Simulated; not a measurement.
A 33-atom cell of O interstitial in fcc Rh, charge 0, off equilibrium (a step of a relaxation). These are PBE, PAW (plane waves to 420 eV) values and carry that method's errors. 6×6×6 shifted k-points, no spin polarisation. The relaxation began from host sites. No random moves were made, so the site's symmetry is held. Other starts of this defect can end lower.

```
33
Lattice="7.661 0.000 0.000 0.000 7.661 0.000 0.000 0.000 7.661" Properties=species:S:1:pos:R:3 pbc="T T T"
Rh    -0.047    -0.047    -0.047
Rh    -0.098     1.915     1.915
Rh     1.915    -0.098     1.915
Rh     1.915     1.915    -0.098
Rh    -0.047    -0.047     3.877
Rh    -0.024     1.915     5.745
Rh     1.915    -0.024     5.745
Rh     1.915     1.915     3.929
Rh    -0.047     3.877    -0.047
Rh    -0.024     5.745     1.915
Rh     1.915     3.929     1.915
Rh     1.915     5.745    -0.024
Rh    -0.047     3.877     3.877
Rh    -0.010     5.745     5.745
Rh     1.915     3.854     5.745
Rh     1.915     5.745     3.854
Rh     3.877    -0.047    -0.047
Rh     3.929     1.915     1.915
Rh     5.745    -0.024     1.915
Rh     5.745     1.915    -0.024
Rh     3.877    -0.047     3.877
Rh     3.854     1.915     5.745
Rh     5.745    -0.010     5.745
Rh     5.745     1.915     3.854
Rh     3.877     3.877    -0.047
Rh     3.854     5.745     1.915
Rh     5.745     3.854     1.915
Rh     5.745     5.745    -0.010
Rh     3.877     3.877     3.877
Rh     3.840     5.745     5.745
Rh     5.745     3.840     5.745
Rh     5.745     5.745     3.840
O      1.915     1.915     1.915
```

Q: Which atoms (counted from 1) feel the largest forces, and how much energy is released by the end of this relaxation?

A: 
```json
[
 {"atom": "Rh2", "Fx": "-0.83", "Fy": "0.00", "Fz": "0.00", "size (eV/Å)": "0.83"},
 {"atom": "Rh3", "Fx": "0.00", "Fy": "-0.83", "Fz": "0.00", "size (eV/Å)": "0.83"},
 {"atom": "Rh4", "Fx": "0.00", "Fy": "0.00", "Fz": "-0.83", "size (eV/Å)": "0.83"},
 {"atom": "Rh8", "Fx": "0.00", "Fy": "0.00", "Fz": "0.83", "size (eV/Å)": "0.83"},
 {"atom": "Rh11", "Fx": "0.00", "Fy": "0.83", "Fz": "0.00", "size (eV/Å)": "0.83"},
 {"atom": "Rh18", "Fx": "0.83", "Fy": "0.00", "Fz": "0.00", "size (eV/Å)": "0.83"}
]
```
Relaxation lowers the energy by 0.22 eV.
